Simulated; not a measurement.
K₂PtCl₆ (model structure, started from the K2PtCl6 type, Fm-3m, No. 225, 9 atoms in the cell), treated with r²SCAN (plane waves, PAW).

Numerical settings: plane-wave cutoff 560 eV, 6×6×6 k mesh, Fermi–Dirac smearing 0.01 eV, scalar-relativistic PAW data made under PBE.

Cell (relaxed at this level):

```
K2PtCl6
1.0
    0.00000     4.89893     4.89893
    4.89893     0.00000     4.89893
    4.89893     4.89893     0.00000
K Pt Cl
2 1 6
Direct
  0.25000   0.25000   0.25000
  0.75000   0.75000   0.75000
  0.00000   0.00000   0.00000
  0.76215   0.23785   0.23785
  0.23785   0.76215   0.76215
  0.23785   0.76215   0.23785
  0.76215   0.23785   0.76215
  0.23785   0.23785   0.76215
  0.76215   0.76215   0.23785
```

Predict the band gap and direct gap at Γ.


band gap: 2.05 eV
direct gap at Γ: 3.23 eV

Note: the relaxation could raise the start's symmetry but not lower it, so the cell can be a saddle point.

Spin–orbit coupling is not included.

Computed values are for the static lattice.

It cost around 50 core-seconds (rough) of CPU time.

A model structure was made by putting elements into a prototype or built by hand; it is no filed structure, need not be a known phase, and can be a saddle point held by its symmetry.

The program is a code for electronic structure.
